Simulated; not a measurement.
A user runs the unnamed code on the (110) slab of SiC (cut from a parent of space group no. 186; 20 atoms in the cell) and asks whether the run is sound. The aim is a self-consistent single point with DFT, PBE, plane waves, PAW files.

Cell that was meant: a = 4.9766 Å, b = 5.2511 Å, c = 18.1470 Å, α = 90.00°, β = 90.00°, γ = 90.00°.

Part of the input:

Unnamed-code input:
```yaml
    - [0.00000000, 5.25107700, 0.00000000]
    - [0.00000000, 0.00000000, 18.14700000]
  atoms:
    - { symbol: Si, position: [2.49030800, 3.93830800, 5.99999700] }
    - { symbol: Si, position: [0.00199100, 0.43758800, 5.99999700] }
    - { symbol: Si, position: [2.49030800, 1.31276900, 7.53670300] }
    - { symbol: Si, position: [0.00199100, 3.06312600, 7.53670300] }
    - { symbol: Si, position: [2.49030800, 3.93830800, 9.07350000] }
    - { symbol: Si, position: [0.00199100, 0.43758800, 9.07350000] }
    - { symbol: Si, position: [2.49030800, 1.31276900, 10.61020600] }
    - { symbol: Si, position: [0.00199100, 3.06312600, 10.61020600] }
    - { symbol: Si, position: [2.49030800, 3.93830800, 12.14700300] }
    - { symbol: Si, position: [0.00199100, 0.43758800, 12.14700300] }
    - { symbol: C, position: [0.62008900, 3.93830800, 5.99999700] }
    - { symbol: C, position: [3.10840600, 0.43758800, 5.99999700] }
    - { symbol: C, position: [0.62008900, 1.31276900, 7.53670300] }
    - { symbol: C, position: [3.10840600, 3.06312600, 7.53670300] }
    - { symbol: C, position: [0.62008900, 3.93830800, 9.07350000] }
    - { symbol: C, position: [3.10840600, 0.43758800, 9.07350000] }
    - { symbol: C, position: [0.62008900, 1.31276900, 10.61020600] }
    - { symbol: C, position: [3.10840600, 3.06312600, 10.61020600] }
    - { symbol: C, position: [0.62008900, 3.93830800, 12.14700300] }
    - { symbol: C, position: [3.10840600, 0.43758800, 12.14700300] }
basis:
  ecutwfc: 420.0
kpoints:
```

Output, abridged:

```
WARN dft: RAYON_NUM_THREADS=1 ignored (pool sized by the plan → 1); use --threads N
Pseudopotentials: kind: paw
   [... lines left out ...]
Bands: 60, of which v1, the nominal top of the filled ones, is band 40 counted from 1 (39 counted from 0)
Symmetry: 1 space group operations
Space group: P1 (ITA 1), of the structure as read, at distance tolerance 7.8e-5 Å
k-points: 11 of 20 (time reversal used)
Initial density: superposition of atomic densities (neutral atoms: chi_scale 0, normalization atom)
Initial wavefunctions: pseudopotential atomic-orbital guess
Eigensolver: davidson
Functional: x = pbe(κ = 0.804, μ = 0.2195149727645171), c = pbe(β = 0.06672455060314922)
SCF iter   1: F=—  HF=-7310.281332 eV  |F-HF|=—  |Δ(HF+E_count)|=         —  Δρ=3.30e-1  dr2=6.62e2  ethr=3.10e-3  ⟨swp⟩=31.0  Hψ=11296  notcnv=0  defer=26
all-band conjugate gradients solve this SCF's bands
preconditioner: auto → LDOS
SCF iter   2: F=—  HF=-7492.940745 eV  |F-HF|=—  |Δ(HF+E_count)|=    1.83e2  Δρ=3.77e-1  dr2=3.44e3  ethr=3.10e-3  ⟨swp⟩=28.0  Hψ=15532  notcnv=0  defer=163  recentre
   [... lines left out ...]
SCF iter  13: F=—  HF=-7137.654826 eV  |F-HF|=—  |Δ(HF+E_count)|=   3.72e-5  Δρ=3.19e-5  dr2=7.19e-6  ethr=9.92e-8  ⟨swp⟩=4.4  Hψ=1850  notcnv=0  defer=17
SCF iter  14: F=—  HF=-7137.654826 eV  |F-HF|=—  |Δ(HF+E_count)|=   1.22e-7  Δρ=1.17e-5  dr2=7.03e-7  ethr=8.99e-9  ⟨swp⟩=5.7  Hψ=2188  notcnv=0  defer=15
SCF iter  15: F=-7137.654826 eV  HF=-7137.654826 eV  |F-HF|=5.16e-9  |Δ(HF+E_count)|=   3.66e-7  Δρ=4.23e-6  dr2=9.94e-8  ethr=1.25e-10  ⟨swp⟩=46.8  Hψ=11090  notcnv=0
SCF 1 converged in 15 iterations: F = -7137.654826 eV  dr2 = 9.94e-8
Free energy (F): -7137.654826 eV
Internal energy: -7137.447809 eV  (E = F + TS)
E sigma→0 (E₀):  -7137.551318 eV
Entropy (-TS):   -0.207018 eV (-10.351 meV/atom)
Fermi energy:    2.375191 eV
--- Forces (eV/Å), atoms counted from 1 ---
  atom   1  Si  -462.99667978    -0.00389699   -85.79646780
  atom   2  Si  -755.11109502     0.00310979   -92.20632739
  atom   3  Si  -457.71822014     0.88401431   -79.32497785
  atom   4  Si  -748.06626314    -0.67194574   -82.72491208
  atom   5  Si  -445.89902886    -0.00454143     0.00012088
  atom   6  Si  -726.84523695     0.00584886    -0.00003216
  atom   7  Si  -457.71812510     0.88402364    79.32490109
   [... lines left out ...]
  atom  20  C    745.90869768     0.00293692    -3.59396664
--- Stress (GPa, compression-positive) ---
     1168.459691       0.055235       0.000041
        0.055157       1.121372       0.000001
        0.000039       0.000001     235.089429
  P = ⅓ Tr σ = 468.2235 GPa (4682.235 kbar)
  The stress holds the Pulay correction. Without it, at fixed plane waves, as pw.x and ABINIT print it: P = 467.7034 GPa
```

Task: Is this run sound? If not, what is wrong?

Result: The run is not sound. The fault is fractional and Cartesian coordinates mixed up. The same three numbers mean different points as fractional and as Cartesian coordinates. To fix it, make label and numbers agree, by changing either. The run converged in 15 iterations without an error; against the sound input the free energy goes up by 86.2 eV/atom and the largest force goes from 2.441 to 760.7 eV/Å.

On the sound input: the starting cell comes from a database of computed structures (which also holds hypothetical and non-ambient phases and stackings), without a prior relaxation at this level. The slab is cut from that crystal, and its faces are unrelaxed. Its lattice was rescaled in the plane by a random factor within 2.5 % of one. Spin polarisation is off, though cut faces can carry moments; a gap of a slab can lie between surface states. Forces in this geometry exceed 1 eV/Å.
